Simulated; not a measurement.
Start of a relaxation of AlN 7H (hcchhch) (a stacking that need not occur in nature):

```xyz
14
Lattice="3.1135 0.0000 0.0000 -1.5567 2.6963 0.0000 0.0000 0.0000 17.7950" Properties=species:S:1:pos:R:3 pbc="T T T"
Al     0.0000     0.0000     0.0000
N      0.0000     0.0000     1.9066
Al     0.0000     3.5951     2.5421
N      0.0000     3.5951     4.4487
Al     0.0000     1.7976     5.0843
N      0.0000     1.7976     6.9909
Al     0.0000     0.0000     7.6264
N      0.0000     0.0000     9.5330
Al     0.0000     1.7976    10.1685
N      0.0000     1.7976    12.0752
Al     0.0000     0.0000    12.7107
N      0.0000     0.0000    14.6173
Al     0.0000     3.5951    15.2528
N      0.0000     3.5951    17.1594
```

Calculation: PBE (plane waves to 420 eV, PAW). No spin–orbit coupling. Its k-point mesh 9×9×2, Fermi–Dirac width 0.01 eV.

Held fixed: nothing of the cell; free forces relaxed under 0.01 eV/Å.

**Question.** What does it relax into, and how much energy is released?

**Answer.** The energy falls by 0.015 eV, and the end has space group P3m1, which the start had and the run cannot lower.

```xyz
14
Lattice="3.1220 0.0000 0.0000 -1.5610 2.7037 0.0000 0.0000 0.0000 17.6793" Properties=species:S:1:pos:R:3 pbc="T T T"
Al     0.0000     0.0000    -0.0118
N      0.0000     0.0000     1.8945
Al     0.0000     3.6049     2.5050
N      0.0000     3.6049     4.4225
Al     0.0000     1.8025     5.0436
N      0.0000     1.8025     6.9606
Al     0.0000     0.0000     7.5809
N      0.0000     0.0000     9.4867
Al     0.0000     1.8025    10.0968
N      0.0000     1.8025    12.0032
Al     0.0000     0.0000    12.6135
N      0.0000     0.0000    14.5308
Al     0.0000     3.6049    15.1517
N      0.0000     3.6049    17.0575
```
